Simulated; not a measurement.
The starting structures come from a database of crystals and need not be the phases stable at ambient conditions.

 Where the default PAW files enter, the runs use the earlier of the program's two default sets.

By PBEsol, the system below comes out a metal.

Given:

```xyz
1
Lattice="4.4471 0.0000 0.0000 -2.2235 3.8513 0.0000 2.2235 1.2838 0.9078" Properties=species:S:1:pos:R:3 pbc="T T T"
Pd     0.0000     0.0000     0.0000
```

Space group of this cell: Im-3m, bcc (W type). The cell is taken as given; by PBEsol its mean pressure is -9.9 GPa.

Level of theory: PBEsol (plane waves, PAW).

The current runs along the normal of the first two printed vectors; no spin polarization and no spin-orbit coupling. Scaled by the factor s: all lengths (ions clamped). The meshes follow the cell: 62×62×62 and 24×24 across at s = 0.98, 62×62×62 and 24×24 across at s = 1.00, 60×60×60 and 24×24 across at s = 1.02.

```json
[
 {"s": "0.98", "mean pressure (GPa)": "0.4", "ballistic conductance per area (both spins) (× 10¹⁵ S/m²)": "1.73"},
 {"s": "1.00", "mean pressure (GPa)": "-9.9", "ballistic conductance per area (both spins) (× 10¹⁵ S/m²)": "1.65"},
 {"s": "1.02", "mean pressure (GPa)": "-17.0", "ballistic conductance per area (both spins) (× 10¹⁵ S/m²)": "?"}
]
```

Take the slope of the ballistic conductance per area (both spins) against ln s from the two given rows, extrapolate to s = 1.02, and say what the run there gives.

Slope = (1.73 − 1.65) / ln 0.98 = -3.96 × 10¹⁵ S/m². The line gives 1.65 + (-3.96) × ln 1.02 = 1.57 × 10¹⁵ S/m². The run gives 1.58 × 10¹⁵ S/m², which agrees with the line within the rounding of the rows.
